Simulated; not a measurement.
**PbS under a change: isotropic strain −1.00 %**

The reference is PbS in the rock salt structure (space group Fm-3m, No. 225; a = 6.009 Å).

Perturbation: every lattice vector is shortened by 1.00 %; the atoms relax in the strained cell.

Method: PBE (PAW, spin-orbit coupling left out). Γ-centred 10×10×10 mesh, Fermi–Dirac width 0.05 eV.

```json
[
 {"quantity": "volume per atom", "base": "27.12 Å³", "changed": "26.31 Å³", "shift": "-0.81 Å³"},
 {"quantity": "space group", "base": "Fm-3m (No. 225)", "changed": "Fm-3m (No. 225)", "shift": "–"},
 {"quantity": "shortest interatomic distance", "base": "300.4 pm", "changed": "297.4 pm", "shift": "-3.0 pm"},
 {"quantity": "energy relative to the base (free energy F)", "base": "0 meV/atom", "changed": "+4.2 meV/atom", "shift": "+4.2 meV/atom"},
 {"quantity": "pressure", "base": "0.0 kbar", "changed": "17.0 kbar", "shift": "+17.0 kbar"},
 {"quantity": "band gap", "base": "0.49 eV", "changed": "0.39 eV", "shift": "-0.10 eV"},
 {"quantity": "gap character", "base": "direct at L", "changed": "direct at L", "shift": "–"},
 {"quantity": "mean gap deformation potential ΔEg/Δln V", "base": "–", "changed": "+3.4 eV", "shift": "–"},
 {"quantity": "width of the top valence band", "base": "3.16 eV", "changed": "3.38 eV", "shift": "+0.22 eV"},
 {"quantity": "electron mass", "base": "0.16 mₑ (at L)", "changed": "0.13 mₑ along k, 0.16 mₑ across (at L)", "shift": "–"},
 {"quantity": "valley order (the lowest conduction-band minima on the path, energy above the VBM, named in the base's zone)", "base": "L along ⟨111⟩ 0.49 eV; a point along ⟨110⟩, about 0.6 Å⁻¹ from Γ 1.36 eV", "changed": "L along ⟨111⟩ 0.39 eV; a point along ⟨110⟩, about 0.7 Å⁻¹ from Γ 1.29 eV", "shift": "–"}
]
```

Final structure:

```
CELL_PARAMETERS angstrom
      0.00000     2.97441     2.97441
      2.97441     0.00000     2.97441
      2.97441     2.97441     0.00000
ATOMIC_POSITIONS crystal
  Pb 0.00000 0.00000 0.00000
  S  0.50000 0.50000 0.50000
```

Spin-orbit coupling, missing from the scalar runs, can matter with Pb. Effective masses come from finite differences of ±0.01 Å⁻¹. Along k means along the line from Γ to the band edge. Whether these cells are dynamically stable was not tested.
